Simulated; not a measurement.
# Convergence test for HfGeSe (P4/nmm, 6 atoms in the cell)

```xyz
6
Lattice="3.7407 0.0000 0.0000 0.0000 3.7407 0.0000 0.0000 0.0000 8.3023" Properties=species:S:1:pos:R:3 pbc="T T T"
Hf     0.0000     1.8703     6.1414
Hf     1.8703     0.0000     2.1609
Ge     0.0000     0.0000     0.0000
Ge     1.8703     1.8703     0.0000
Se     1.8703     0.0000     5.1607
Se     0.0000     1.8703     3.1417
```

Computed with PBEsol, default PAW files made with PBE (plane waves).

The starting cell comes from a database of computed structures (which also holds hypothetical and non-ambient phases and stackings), without a prior relaxation at this level. Its lattice was rescaled by a random factor within 2.5 % of one. In the base run, with a pressure of about -6 GPa the cell is away from its equilibrium volume at this level. The program's pressure includes its estimate of the finite-basis (Pulay) stress.

Held fixed: basis.ecutwfc = 420 eV; hamiltonian.xc = pbesol; hamiltonian.pseudopotentials = {kind: paw} (the program's default PAW files); scf.occupations.method = fermi_dirac; scf.occupations.width = 0.1 eV.

ΔF is the free energy per atom less that of the last row (21 21 10).

```json
[
 {"kpoints.mp_grid.grid": "1 1 1", "ΔF (meV/atom)": "2044.0", "pressure (GPa)": "14.39", "largest force (eV/Å)": "3.457", "k-points": "1", "iterations": "10"},
 {"kpoints.mp_grid.grid": "2 2 1", "ΔF (meV/atom)": "319.9", "pressure (GPa)": "-4.97", "largest force (eV/Å)": "0.244", "k-points": "3", "iterations": "8"},
 {"kpoints.mp_grid.grid": "3 3 2", "ΔF (meV/atom)": "28.2", "pressure (GPa)": "-4.80", "largest force (eV/Å)": "0.022", "k-points": "6", "iterations": "7"},
 {"kpoints.mp_grid.grid": "4 4 2", "ΔF (meV/atom)": "2.9", "pressure (GPa)": "-5.74", "largest force (eV/Å)": "0.082", "k-points": "12", "iterations": "9"},
 {"kpoints.mp_grid.grid": "5 5 3", "ΔF (meV/atom)": "5.8", "pressure (GPa)": "-5.64", "largest force (eV/Å)": "0.087", "k-points": "12", "iterations": "10"},
 {"kpoints.mp_grid.grid": "6 6 3", "ΔF (meV/atom)": "-3.1", "pressure (GPa)": "-5.88", "largest force (eV/Å)": "0.061", "k-points": "20", "iterations": "10"},
 {"kpoints.mp_grid.grid": "7 7 4", "ΔF (meV/atom)": "1.01", "pressure (GPa)": "-5.84", "largest force (eV/Å)": "0.076", "k-points": "30", "iterations": "10"},
 {"kpoints.mp_grid.grid": "8 8 4", "ΔF (meV/atom)": "-0.51", "pressure (GPa)": "-5.88", "largest force (eV/Å)": "0.060", "k-points": "45", "iterations": "10"},
 {"kpoints.mp_grid.grid": "9 9 4", "ΔF (meV/atom)": "-0.24", "pressure (GPa)": "-5.89", "largest force (eV/Å)": "0.069", "k-points": "45", "iterations": "10"},
 {"kpoints.mp_grid.grid": "10 10 5", "ΔF (meV/atom)": "-0.09", "pressure (GPa)": "-5.87", "largest force (eV/Å)": "0.063", "k-points": "63", "iterations": "10"},
 {"kpoints.mp_grid.grid": "12 12 6", "ΔF (meV/atom)": "0.03", "pressure (GPa)": "-5.87", "largest force (eV/Å)": "0.064", "k-points": "112", "iterations": "10"},
 {"kpoints.mp_grid.grid": "14 14 7", "ΔF (meV/atom)": "0.06", "pressure (GPa)": "-5.88", "largest force (eV/Å)": "0.066", "k-points": "144", "iterations": "10"},
 {"kpoints.mp_grid.grid": "17 17 8", "ΔF (meV/atom)": "0.00", "pressure (GPa)": "-5.87", "largest force (eV/Å)": "0.065", "k-points": "225", "iterations": "10"},
 {"kpoints.mp_grid.grid": "21 21 10", "ΔF (meV/atom)": "0.00", "pressure (GPa)": "-5.87", "largest force (eV/Å)": "0.065", "k-points": "396", "iterations": "10"}
]
```

Pressure within 0.05 GPa of the last row: from kpoints.mp_grid.grid = 6 6 3 on; the one before it is off by 0.24 GPa. The value it settles on is -5.87 GPa at this level of theory and with the other settings as held.

Keys are those of the program.
